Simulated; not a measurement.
One thermal frame of MoSi2 (C11b type), cell Si36Mo18, begun in the crystal structure [in the run: it stayed crystalline; mean temperature 2166 K (target 2120 K); density 5.80 g/cm³, volume +8 % from the start crystal's; under uneven stress (diagonal components 0.9 GPa apart)], 2120 K, computed (plane waves, PAW) at several levels on the same positions and k-sampling (2x2x2 mesh shifted by half a step); no spin polarisation or spin-orbit coupling.

The frame comes from MD with PBE. The base level is PBE (cutoff 420 eV), whose static pressure on this k-sampling is -2.3 GPa. On the run's last frame a denser k-mesh moved the forces by 0.022 eV/Å rms, the static pressure by 0.06 GPa and the free energy by 0 meV/atom, which is about how far such values are converged. That check is the base level's. Differences between levels on one k-sampling err less than the absolute values. Cutoffs of the other levels: 500 eV for r2SCAN, the files' default (420 eV for most) otherwise. Volume per atom 14.52 Å³.

```json
[
 {"level": "PBE", "static pressure less the base's (GPa)": "0", "rms force change from the base (eV/Å)": "0", "cost": "(base)"},
 {"level": "r2SCAN", "static pressure less the base's (GPa)": "___", "rms force change from the base (eV/Å)": "0.08", "cost": "(not compared)"}
]
```

**Question.** Complete the blanks.

**Answer.** 
- r2SCAN, static pressure less the base's (GPa): -3.2

The program is a quantum-chemistry and plane-wave code.
